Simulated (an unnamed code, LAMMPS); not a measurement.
# Σ33 (118) [1-10] symmetric tilt, annealed from start 2, in Si (diamond structure)

Cell 31.42 × 15.47 × 26.65 Å, Si624, 624 atoms. Prepared with modified Tersoff potential of Kumagai et al. (Si.tersoff.mod) in LAMMPS: 40 ps at 1250 K, cooling over 40 ps and minimisation with the cell free along the normal, at the potential's lattice parameter; then scaled to the PBE one. 

Calculation: PBE, support functions at accuracy medium on the grid of 420 eV (PAW; the unnamed code).

Basis: localised support functions (accuracy medium) on a full density matrix. k-points: zone centre alone; occupations: Fermi-Dirac, 0.020 eV; spin polarisation not allowed. No spin-orbit coupling.

```yaml
energy over the perfect crystal(s), per atom: 67 meV/atom
boundary energy (mean of two; the reference samples k-space alike but not identically): 0.69 J/m²
electronic_character_of_the_cell: no gap resolved at this smearing
coordination (neighbours within 2.823 Å): 97.4 % 4-fold, 2.6 % 5-fold
Si-Si bonds, mean ± spread: 2.384 ± 0.051 Å
bond angles, mean ± spread: 109.3° ± 7.5°
pressure: -0.63 GPa
cost_of_the_final_run: roughly 60 core-minutes, 13 SCF iterations, 14 GiB
```
